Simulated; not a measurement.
Nb on the Si site (Nb_Si) in silicon: one set of geometries, relaxed with PBE, evaluated (PAW, plane waves to 420 eV, 500 eV under r2SCAN) with PBE, r2SCAN.

Set-up: 64-site cell; 2×2×2 shifted k-points; start: the Si site; charged states image-corrected; not converged in cell size.

```csv
quantity,PBE,r2SCAN
host gap (eV),0.61,0.79
ε(0/−1) above the VBM (eV),0.34,0.40
"neutral formation energy against bcc Nb, silicon (eV)",3.19,3.06
largest moment on one atom at charge 0 (μB),0.48,0.52
largest moment on one atom at charge −1 (μB),0.81,0.89
```

PBE gives a narrower gap than r2SCAN (0.61 against 0.79 eV) and puts the (0/−1) level closer to the valence-band maximum (0.34 against 0.40 eV above it).

The program is an electronic-structure code.
